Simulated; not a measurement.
Defect migration in tetragonal SrTiO3: O vacancy, charge state +2. Method: PBE, PAW (plane waves to 420 eV).

Cell of 80 host sites held at the relaxed PBE lattice; one k-point at (0.250, 0.250, 0.250); Fermi-Dirac width 0.01 eV, spin-restricted; finite-size errors left in. Energies are static. The charge state is imposed; whether it is stable for some Fermi level was not computed. Forms of the defect that were not tried may lie lower. The start lies 0.16 eV above the lowest site run (PBE).

Barriers: single points on a 2×2×2 k-point mesh shifted by half a step at the bands' geometries.

The step: one O atom jumps into the vacancy from a nearby O site; the atom moves 2.40 Å along (0.23, -0.20, 0.21) of the unit cell; the moving atom starts with neighbours Ti at 1.93, Ti at 2.04 Å and ends with Ti at 1.89, Ti at 2.11 Å.

Question: Estimate the migration barrier of this step that PBE, PAW returns for this input.

Answer: 0.29 eV forward and 0.45 eV backward. At the saddle the moving atom has neighbours Ti at 1.76 Å. The check of the saddle point's order was inconclusive.
